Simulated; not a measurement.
Consider the following.

```
CoPt
1.0
    2.63857     0.00000     0.00000
    0.00000     2.63857     0.00000
    0.00000     0.00000     3.83698
Co Pt
1 1
Cartesian
  0.00000   0.00000   0.00000
  1.31929   1.31929   1.91849
```

The cell is strained (c stretched by 3 % at fixed volume); by PBEsol it stands under a pressure of -6.1 GPa.

Signs of the converged moments (0: under 0.4 μB), in the order of the atoms: + 0.

The collinear ferromagnetic order is imposed and was not compared with others. The moments are laid along axes of the conventional cell, in Cartesian components: c = (0.00, 0.00, 1.00); a = (1.00, 0.00, 0.00); a+b = (0.71, 0.71, 0.00). Mesh 20×20×14, Fermi-Dirac width 0.05 eV; energies are free energies at that width, and shape anisotropy is left out.

Question: Give the easy direction and the energies of the other directions that PBEsol with self-consistent spin-orbit coupling yields.

Answer: Lowest: c. E(a) − E(c) = 1.5 meV a cell (8.8 MJ/m³); E(a+b) − E(c) = 1.5 meV a cell (9.0 MJ/m³).

Question: The magnetisation is 0.77 MA/m. Give the anisotropy field and the hardness parameter κ = √(K/(μ₀M²)).

Answer: With K ≈ 8.8 MJ/m³: μ₀H_a = 2K/M = 23 T and κ = 3.4, without thermal spin disorder.
